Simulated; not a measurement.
Start from Ni in the fcc (Cu type) structure (space group Fm-3m, No. 225; a = 3.5184 Å; ferromagnetic).

The other end (x = 1) is Fe in the fcc (Cu type) structure (space group Fm-3m, No. 225; ferromagnetic): 12.03 Å³/atom, gap zero; this end may not be an ambient phase.

All numbers come from DFT with PBE, PAW potentials and a 420 eV plane-wave cutoff, no spin-orbit coupling.

For the base:

| Property | Result |
|---|---|
| Volume per atom | 10.89 Å³ |

The change: a fraction x = 0.25 of the Ni sites is given to Fe, ordered in a cell of 4 atoms (starting symmetry Pmmm) and fully relaxed.

Starting cell:

```
CELL_PARAMETERS angstrom
      0.00000    -1.77442    -1.77442
     -3.54884     0.00000     0.00000
      0.00000     3.54884    -3.54884
ATOMIC_POSITIONS crystal
  Ni 0.00000 0.00000 0.00000
  Ni 0.50000 0.50000 0.75000
  Fe 0.00000 0.00000 0.50000
  Ni 0.50000 0.50000 0.25000
```

### Question
What happens to the volume per atom?

### Answer
The volume per atom goes up by 0.22 Å³ (10.89 Å³ → 11.11 Å³).

Other magnetic orders, which the real material may have, were not ruled out. These are small ordered cells, not random alloys; other orderings at the same x differ. No phonon test of stability was made. This is not the structure that Fe has at room temperature and ambient pressure.
